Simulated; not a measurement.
## 1T (CdI2-type) MgBr₂

All values below come from PBEsol (PAW).

Run with plane-wave cutoff 500 eV, 12×12×6 k mesh (along the axes of the cell as run), gaussian smearing 0.02 eV, scalar-relativistic PAW data made under PBE.

Cell: relaxed at this level.

```
Property                                           Value
---------------------------  ---------------------------
equilibrium volume per atom                27.82 Å³/atom
lattice constant a                               3.818 Å
lattice parameter c                              6.609 Å
band gap                     4.42 eV (on the SCF k mesh)
```

Note: the cell comes from a level without a dispersion term, which matters for the spacing of layers, chains or molecules; the volume lies 6 % above that of the published cell; the cell has widely spaced layers and the level no dispersion term, so their spacing and the moduli can rest on weak binding.

Spin–orbit coupling is not included.

The computed numbers hold no vibrational or temperature effects.

The result took very roughly 2.3 core-minutes.
